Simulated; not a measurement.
Start of a relaxation of (SrTiO3)4/(NaNbO3)4 cubic perovskite (001) superlattice on NaNbO3 (NaNbO3 held in this type, which need not be the stable form; untilted, as the cell's symmetry holds it, where a distortion can lie lower):

```
CELL_PARAMETERS angstrom
      3.97622     0.00000     0.00000
      0.00000     3.97622     0.00000
      0.00000     0.00000    31.33774
ATOMIC_POSITIONS crystal
  Sr 0.00000 0.00000 0.00000
  O  0.50000 0.50000 0.00000
  Ti 0.50000 0.50000 0.06156
  O  0.50000 0.00000 0.06156
  O  0.00000 0.50000 0.06156
  Sr 0.00000 0.00000 0.12312
  O  0.50000 0.50000 0.12312
  Ti 0.50000 0.50000 0.18468
  O  0.50000 0.00000 0.18468
  O  0.00000 0.50000 0.18468
  Sr 0.00000 0.00000 0.24623
  O  0.50000 0.50000 0.24623
  Ti 0.50000 0.50000 0.30779
  O  0.50000 0.00000 0.30779
  O  0.00000 0.50000 0.30779
  Sr 0.00000 0.00000 0.36935
  O  0.50000 0.50000 0.36935
  Ti 0.50000 0.50000 0.43091
  O  0.50000 0.00000 0.43091
  O  0.00000 0.50000 0.43091
  Na 0.00000 0.00000 0.49341
  O  0.50000 0.50000 0.49341
  Nb 0.50000 0.50000 0.55685
  O  0.50000 0.00000 0.55685
  O  0.00000 0.50000 0.55685
  Na 0.00000 0.00000 0.62029
  O  0.50000 0.50000 0.62029
  Nb 0.50000 0.50000 0.68373
  O  0.50000 0.00000 0.68373
  O  0.00000 0.50000 0.68373
  Na 0.00000 0.00000 0.74718
  O  0.50000 0.50000 0.74718
  Nb 0.50000 0.50000 0.81062
  O  0.50000 0.00000 0.81062
  O  0.00000 0.50000 0.81062
  Na 0.00000 0.00000 0.87406
  O  0.50000 0.50000 0.87406
  Nb 0.50000 0.50000 0.93750
  O  0.50000 0.00000 0.93750
  O  0.00000 0.50000 0.93750
```

All values below come from PBE (plane waves to 420 eV, PAW). No spin–orbit coupling; the runs are not spin-polarised. Its k-point mesh 9×9×1, Fermi–Dirac width 0.05 eV.

Held fixed: cell quantities a, b, angles; free forces relaxed under 0.02 eV/Å.

### Question
What does it relax into, and how much energy is released?

### Answer
The energy falls by 1.254 eV, and the end has space group P4mm, which the start had and the run cannot lower.

```
CELL_PARAMETERS angstrom
      3.97622     0.00000     0.00000
      0.00000     3.97622     0.00000
      0.00000     0.00000    31.97592
ATOMIC_POSITIONS crystal
  Sr 0.00000 0.00000 0.00371
  O  0.50000 0.50000 0.00253
  Ti 0.50000 0.50000 0.06284
  O  0.50000 0.00000 0.06358
  O  0.00000 0.50000 0.06358
  Sr 0.00000 0.00000 0.12496
  O  0.50000 0.50000 0.12484
  Ti 0.50000 0.50000 0.18540
  O  0.50000 0.00000 0.18596
  O  0.00000 0.50000 0.18596
  Sr 0.00000 0.00000 0.24720
  O  0.50000 0.50000 0.24720
  Ti 0.50000 0.50000 0.30761
  O  0.50000 0.00000 0.30824
  O  0.00000 0.50000 0.30824
  Sr 0.00000 0.00000 0.37033
  O  0.50000 0.50000 0.36957
  Ti 0.50000 0.50000 0.42912
  O  0.50000 0.00000 0.42998
  O  0.00000 0.50000 0.42998
  Na 0.00000 0.00000 0.48111
  O  0.50000 0.50000 0.49445
  Nb 0.50000 0.50000 0.55206
  O  0.50000 0.00000 0.55928
  O  0.00000 0.50000 0.55928
  Na 0.00000 0.00000 0.60981
  O  0.50000 0.50000 0.62216
  Nb 0.50000 0.50000 0.67968
  O  0.50000 0.00000 0.68687
  O  0.00000 0.50000 0.68687
  Na 0.00000 0.00000 0.73748
  O  0.50000 0.50000 0.74985
  Nb 0.50000 0.50000 0.80740
  O  0.50000 0.00000 0.81450
  O  0.00000 0.50000 0.81450
  Na 0.00000 0.00000 0.86426
  O  0.50000 0.50000 0.87755
  Nb 0.50000 0.50000 0.93551
  O  0.50000 0.00000 0.94238
  O  0.00000 0.50000 0.94238
```
